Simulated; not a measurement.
Take InSb in the zinc blende structure (space group F-43m, No. 216; a = 6.556 Å) as the base. Axes: x, y, z lie along the cube axes.

Perturbation: tensile biaxial strain of 0.57 % in the plane normal to [001], as in epitaxy on a mismatched substrate; the out-of-plane cell vector and the atoms relax.

Levels (PAW): r2SCAN (500 eV, no SOC); HSE06+SOC (420 eV, spin-orbit coupling included).

The geometry is relaxed with r2SCAN.

- r2SCAN band gap = 0.05 eV

Question: Predict the valence-band top at Γ and band gap from HSE06+SOC.

Answer: The valence-band top at Γ (three highest Kramers pairs, from the VBM) amounts to 0.00, -0.03, -0.80 eV; the band gap becomes 0.06 eV (r2SCAN: 0.05 eV, nearly the same).

Single points use the geometry relaxed with r2SCAN. The hybrid gap comes from the SCF mesh plus the semilocal run's edge points and a few special points and is an upper bound. Differences between runs with and without spin-orbit coupling are approximate. Spin-orbit coupling, missing from the scalar runs, can matter with Sb. Whether these cells are dynamically stable was not tested. The runs without spin-orbit coupling are not spin-polarised. The hybrid ran on a 6×6×6 k-mesh, whose error can be as large as this small gap. The order of the s-like and p-like levels at Γ was not checked, so either gap may be an inverted one, and their near agreement does not show that the two levels describe the same band order.
